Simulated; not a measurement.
Consider GaP in the zinc blende structure (space group F-43m, No. 216).

```
GaP
1.0
    0.00000     2.75299     2.75299
    2.75299     0.00000     2.75299
    2.75299     2.75299     0.00000
Ga P
1 1
Direct
  0.00000   0.00000   0.00000
  0.25000   0.25000   0.25000
```

Cartesian axes are those of the cell as printed.

Level of theory: plane-wave PAW DFT at the PBE level (unnamed code 420 eV), without spin-orbit coupling.

Strains are applied to the cell and any free atomic positions relax.

One change was made to it. Results:

```json
[
 {"quantity": "valence-band top at Γ (three highest levels, from the VBM)", "base": "0.00, 0.00, 0.00 eV", "after": "0.00, -0.11, -0.11 eV"},
 {"quantity": "band gap", "base": "1.58 eV", "after": "1.42 eV"},
 {"quantity": "pressure (mean of the normal stresses, compression positive)", "base": "0.01 GPa", "after": "1.62 GPa"}
]
```

Problem. What was done to the base?
A) uniaxial strain ε_zz = −2.00 %
B) uniaxial strain ε_zz = +1.50 %
C) uniaxial strain ε_zz = +2.00 %
D) uniaxial strain ε_zz = +3.00 %
E) uniaxial strain ε_zz = −3.00 %

Solution. A, uniaxial strain ε_zz = −2.00 %. For comparison, the valence-band top at Γ in the other runs: uniaxial strain ε_zz = +3.00 % gives 0.00, 0.00, -0.17 eV; uniaxial strain ε_zz = +1.50 % gives 0.00, 0.00, -0.08 eV; uniaxial strain ε_zz = −3.00 % gives 0.00, -0.16, -0.16 eV; uniaxial strain ε_zz = +2.00 % gives 0.00, 0.00, -0.11 eV.

Whether these cells are dynamically stable was not tested. The real GaP has an indirect gap at ambient pressure; PBE orders its close-lying valleys differently.
